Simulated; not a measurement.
The reference is V$_{3}$Si in the A15 (Cr3Si type) structure (space group Pm-3n, No. 223; a = 4.701 Å). Axes: x, y, z lie along the cube axes.

(Cell as relaxed with PBE.)

Levels (PAW): PBE (420 eV, no SOC); PBEsol (420 eV, spin-orbit coupling left out).

Each level relaxes its own structure.

```json
[
 {"base": "volume per atom", "PBE": "12.99 Å³", "PBEsol": "12.56 Å³"},
 {"base": "lattice parameter a", "PBE": "4.701 Å", "PBEsol": "4.650 Å"},
 {"base": "band gap", "PBE": "zero", "PBEsol": "zero"}
]
```

Modification: a pure shear with ε_yz = ε_zy = -0.0051, atoms relaxed at fixed cell.

```csv
quantity,PBE,PBEsol
largest internal atomic displacement,0.012 Å,…
"pressure (mean of the normal stresses, compression positive)",0.0 GPa,…
shortest interatomic distance,2.350 Å,…
```

Q: Predict the PBEsol column.

A: 
- largest internal atomic displacement, PBEsol: 0.012 Å
- pressure (mean of the normal stresses, compression positive), PBEsol: 0.0 GPa
- shortest interatomic distance, PBEsol: 2.324 Å

PBE's shortest interatomic distance lies 0.026 Å above PBEsol's (1.1 %); the two agree on the largest internal atomic displacement and pressure. Neither level is exact; PBEsol is the comparison here, not a measurement.

The cells carry an imposed strain or load. Whether these cells are dynamically stable was not tested. Seeded moments were not kept for the base. All final runs are without spin polarisation.
